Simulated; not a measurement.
Here is the system:

Host crystal: rock-salt TiN, a metal or without a clear band gap (PBE).

End structure of Zr on the 1x1 (111) surface of rock-salt TiN (cut with top plane N), one in a 2x1 cell, started at the site 'hollow N-N-N-Ti-Ti-Ti over N at depth 2.3 Å':

```xyz
15
Lattice="6.0060 0.0000 0.0000 -1.5015 2.6007 0.0000 0.0000 0.0000 26.5000" Properties=species:S:1:pos:R:3 pbc="T T T"
N      1.5015     0.8669     9.8077
N      4.5045     0.8669     9.8077
Ti     0.0000     1.7338    10.5797
Ti     3.0030     1.7338    10.5797
N      0.0000     0.0000    12.1140
N      3.0030     0.0000    12.1140
Ti     1.5245     0.8802    13.2640
Ti     4.5214     0.8767    13.2266
N      0.0083     1.7386    14.4800
N      2.9929     1.7279    14.4844
Ti    -0.0449    -0.0259    15.6424
Ti     3.0156     0.0072    15.7981
N      1.4805     0.8547    16.9613
N      4.5219     0.8769    16.8759
Zr    -0.1262     1.6609    18.0929
```

Set-up: 15 atoms, 6.9 Å thick at the start under the adsorbate (thin: gaps and levels are the slab's own); mesh 5x10x1; 0.1 eV smearing; dipole correction on; 6 atoms held, the rest relaxed; held to the start's symmetry, so lower structures may exist; spin-polarised, no spin-orbit, no U, no dispersion correction. At the end it is bonded to 3 N + 3 Ti. In PBE it is, or lies within 0.03 eV of, the lowest of the starts that converged.

A negative adsorption energy means that the adsorbate is more stable on the surface than in its reference.

Q: Estimate the adsorption energy against an atom of hcp Zr that PBE returns for this input.

A: -177 kJ/mol

Q: What is the computed work function of the top face (PBE)?

A: 3.59 eV

Q: Predict the change of the step from the bottom to the top vacuum level, against the clean slab from PBE.

A: -3.19 eV
